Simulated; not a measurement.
Ta on the B site in zinc-blende BN: one set of geometries, relaxed with PBE, evaluated (PAW, plane waves to 420 eV, 500 eV under r2SCAN) with PBE, r2SCAN.

Cell and caveats: 64-site cell; 2×2×2 shifted k-points; start: the B site; no spin–orbit coupling; finite-size errors of tenths of an eV; flagged in the runs: a doubtful potential alignment, a strain field that reaches the edge of the cell.

```csv
quantity,PBE,r2SCAN
host gap (eV),4.46,4.99
ε(0/−1) above the VBM (eV),not bound,not settled
"neutral formation energy against alpha boron, bcc Ta (eV)",11.98,11.60
largest moment on one atom at charge 0 (μB),0.59,0.62
```

PBE narrows the gap by 0.53 eV against r2SCAN, the highest level run.

"Not bound" means that the carrier spreads over host band states in this cell; a shallow level, bound over tens of ångströms, can't be resolved here.

The program is an electronic-structure code.
